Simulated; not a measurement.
**Cu-slab (1×1) on hBN (1×1), started at parallel, shifted by (1/3,2/3) (facing Cu atop B, held by symmetry; layers strained to one cell); the local minimum reached from a spacing of 3.1 Å, and another start can end elsewhere**

Computed with PBE+D3(BJ) (plane waves to 420 eV, PAW). Scalar-relativistic, without spin–orbit coupling. Its k-point mesh 21×21×1, Fermi–Dirac width 0.05 eV. A dipole correction is on.

| Property | Result |
|---|---|
| gap between facing atomic planes | 3.25 Å |
| step of the vacuum level across the stack (top less bottom) | +0.77 eV |
| in-plane strain of Cu-slab against the same thin slab relaxed alone | +0.8 % |
| interaction energy of the frozen layers | -30.1 meV/Å² |
| interaction energy without the D3 term at this geometry | +5.7 meV/Å² |
| work functions of the lower and upper faces | 4.11 and 4.89 eV |
| electron and hole barriers of hBN, by shifting the isolated sheet's edges rigidly with the potential inside it | 2.88 and 1.80 eV |
| work function of the free Cu-slab face | 4.88 eV |
| electron barrier by the Schottky–Mott rule, from the layers frozen as in the stack | 3.77 eV |

```yaml
crystal:
  lattice:
    - [2.50882, 0.00000, 0.00000]
    - [-1.25441, 2.17270, 0.00000]
    - [0.00000, 0.00000, 27.28300]
  atoms:
    - { symbol: B, position: [0.33333, 0.66667, 0.32578] }
    - { symbol: N, position: [0.66667, 0.33333, 0.32546] }
    - { symbol: Cu, position: [0.33333, 0.66667, 0.44478] }
    - { symbol: Cu, position: [0.66667, 0.33333, 0.52108] }
    - { symbol: Cu, position: [0.00000, 0.00000, 0.59671] }
    - { symbol: Cu, position: [0.33333, 0.66667, 0.67322] }
```
